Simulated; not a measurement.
Starting structure for N on the 1x1 (110) surface of bcc Fe, ferromagnetic, one in a 2x2 cell, started at the site 'bridge Fe-Fe (span 2.8 Å)'.

```
CELL_PARAMETERS angstrom
      4.90292     0.00000     0.00000
     -1.63431     4.62251     0.00000
      0.00000     0.00000    27.50000
ATOMIC_POSITIONS crystal
  Fe 0.25000 0.25000 0.35442
  Fe 0.25000 0.75000 0.35442
  Fe 0.75000 0.25000 0.35442
  Fe 0.75000 0.75000 0.35442
  Fe 0.00000 0.00000 0.42701
  Fe 0.00000 0.50000 0.42701
  Fe 0.50000 0.00000 0.42701
  Fe 0.50000 0.50000 0.42701
  Fe 0.25000 0.25000 0.50000
  Fe 0.25000 0.75000 0.50000
  Fe 0.75000 0.25000 0.50000
  Fe 0.75000 0.75000 0.50000
  Fe 0.00000 0.00000 0.57299
  Fe 0.00000 0.50000 0.57299
  Fe 0.50000 0.00000 0.57299
  Fe 0.50000 0.50000 0.57299
  Fe 0.25000 0.25000 0.64558
  Fe 0.25000 0.75000 0.64558
  Fe 0.75000 0.25000 0.64558
  Fe 0.75000 0.75000 0.64558
  N  0.00000 0.50000 0.70085
```

Computed with PBE (plane waves to 420 eV, PAW).

Slab: 21 atoms, 8.0 Å thick at the start under the adsorbate (thin: gaps and levels are the slab's own); k 6x6x1, smearing 0.1 eV, dipole-corrected; 8 atoms held, the rest relaxed; symmetry of the start imposed; spin-polarised, no spin-orbit, no U, no dispersion correction. Held atoms (counted from 1): 1, 2, 3, 4, 5, 6, 7, 8.

Q: Which atoms move most when this structure relaxes, how far, and what energy is gained?

A: the energy falls by 1.88 eV. The run ends with a moment of 45.7 μB a cell. At the end it is bonded to 4 Fe. In PBE it is, or lies within 0.03 eV of, the lowest of the starts that converged. Moves over a fifth of the largest (Å, atoms counted from 1):

```tsv
atom	Δx	Δy	Δz
N21	0.00	0.00	-0.82
Fe18	0.13	0.18	0.00
Fe19	-0.13	-0.18	0.00
```

Path of the relaxation:

```json
[
 {"step": "1", "E − E_final (eV)": "1.882", "largest force component (eV/Å)": "5.153"},
 {"step": "2", "E − E_final (eV)": "0.886", "largest force component (eV/Å)": "3.934"},
 {"step": "3", "E − E_final (eV)": "0.355", "largest force component (eV/Å)": "2.420"},
 {"step": "4", "E − E_final (eV)": "0.082", "largest force component (eV/Å)": "0.481"},
 {"step": "6", "E − E_final (eV)": "0.008", "largest force component (eV/Å)": "0.267"},
 {"step": "7", "E − E_final (eV)": "0.004", "largest force component (eV/Å)": "0.123"},
 {"step": "8", "E − E_final (eV)": "0.000", "largest force component (eV/Å)": "0.043"},
 {"step": "9", "E − E_final (eV)": "0.000", "largest force component (eV/Å)": "0.011"}
]
```
